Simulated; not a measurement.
Defect calculation: Al on the Zr site + 1 H in monoclinic ZrO2

The numbers are results of PBE, PAW (plane waves to 420 eV), not measurements. Details: 96-site cell; 2×2×2 shifted k-points; start: the Zr site; H antibonding at the dopant; energies good to tenths of an eV; flagged in the runs: a host whose relaxation on this sampling wasn't shown to rest.

Neighbours after relaxation, in Å: of the Al atom: O 1.80, O 1.92, O 1.96, O 1.96, H 2.05, O 2.17; of the H atom: O 1.02, O 1.65, Al 2.05, O 2.41, O 2.41, Zr 2.44, O 2.67.

Formation energies E_f are those of the neutral cell. Chemical conditions: O-rich (Δμ(Zr) = -10.26 eV, Δμ(H) = -1.25 eV, Δμ(Al) = -7.45 eV, bounded by H2O molecule, corundum; only phases computed here count, gases as isolated molecules at 0 K); Zr-rich (Δμ(Zr) = 0.00 eV, Δμ(H) = -0.87 eV, Δμ(Al) = -1.08 eV, bounded by ZrH (P4_2/mmc), Zr4Al3 (P6/mmm); only phases computed here count, gases as isolated molecules at 0 K). Reference phases: Al: fcc Al, H: H2 molecule in a box, Zr: hcp Zr.

```
charge         moment (μB)  point group  largest move off a lattice site (Å)  E_f, O-rich (eV)  E_f, Zr-rich (eV)
------  ------------------  -----------  -----------------------------------  ----------------  -----------------
0       not spin-polarised           C1                                 0.30              1.99               5.50
```

Point groups are those of the whole cell at tolerances of 0.03 and 0.1 Å ("near" where only the looser one holds); none is given for unsettled states.

Not the lowest form: the same atoms on another site or from another start ended lower, by 0.92 eV at charge 0. The formation energies above are those of this configuration alone.

Flagged in the runs: a host whose relaxation on this sampling wasn't shown to rest.
